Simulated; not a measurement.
## Band gap (eV)

Cell A: BaTiO3 (cubic perovskite, Pm-3m), 5 atoms in the cell; spin state with PBE: run without spin, k-point mesh 8×8×8 on the run's own vectors. Conventional cell: a = 4.019 Å, b = 4.019 Å, c = 4.019 Å, α = 90.00°, β = 90.00°, γ = 90.00°.

Cell B: BaTiO3 (P4mm), 5 atoms in the cell; spin state with PBE: run without spin, k-point mesh 8×8×8 on the run's own vectors. Conventional cell: a = b = 3.986 Å, c = 4.200 Å, α = β = γ = 90.00°.

Computed with an electronic-structure code (plane waves, PAW), the program's default PAW set, cutoff 420 eV, 500 eV for r2SCAN. The structures are at rest with PBE; other levels are single points on them. Neutral cells; Fermi-Dirac smearing of at most 0.05 eV in the solids, energies taken to zero width. The lattices are those relaxed with PBE, so at other levels the solids can be strained, which adds to the spread. The structures are the rest points that the relaxations reached, not proven lowest. Spin-orbit coupling is left out. A dispersion term ran beside these levels; it doesn't touch the electrons. Gaps are highest filled to lowest empty Kohn-Sham level on the run's k-point mesh, states of defects and surfaces included; edges off the mesh make the true gap smaller, and under 0.08 eV counts as none.

```json
[
 {"system": "A", "PBE": "1.78 (indirect)", "r2SCAN": "(withheld)"},
 {"system": "B", "PBE": "1.84 (indirect)", "r2SCAN": "2.20 (indirect)"}
]
```

### Question
Fill in the missing entries.

### Answer

- A, r2SCAN: 2.13 (indirect)

The program is a quantum-chemistry and plane-wave code.
